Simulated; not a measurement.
Band offset of AlSb/CdTe (110) on AlSb by the potential line-up, from a (110) superlattice of 7 layers of AlSb and 7 of CdTe (both in the zinc blende type), in-plane lattice that of AlSb; the cell holds Al7Sb7Cd7Te7; the substrate's cell, relaxed on its own mesh, departs from cubic by 0.1 %. Offsets are the edge of CdTe less that of AlSb.

Level of theory: PBE (plane waves to 420 eV, PAW). No spin–orbit coupling; with elements this heavy it can move edges by tenths of an eV. Its k-point mesh 6×4×1, Fermi–Dirac width 0.01 eV.

| quantity (eV) | AlSb | CdTe |
|---|---|---|
| valence edge over the bulk's mean potential (PBE) | 1.776 | 0.497 |
| conduction edge over the same (PBE) | 3.008 | 0.953 |

In the superlattice the mean electrostatic potential energy in CdTe lies +1.197 eV against that in AlSb (PBE).

Task: Work out the offsets and the type of alignment.

Result: Valence: 0.497 − (1.776) + (+1.197) = -0.082 eV. Conduction: 0.953 − (3.008) + (+1.197) = -0.858 eV. At this level the strained junction is type II (staggered). The valence offset is smaller than the shifts that spin–orbit coupling can bring, so its sign, and with it the type, isn't settled.
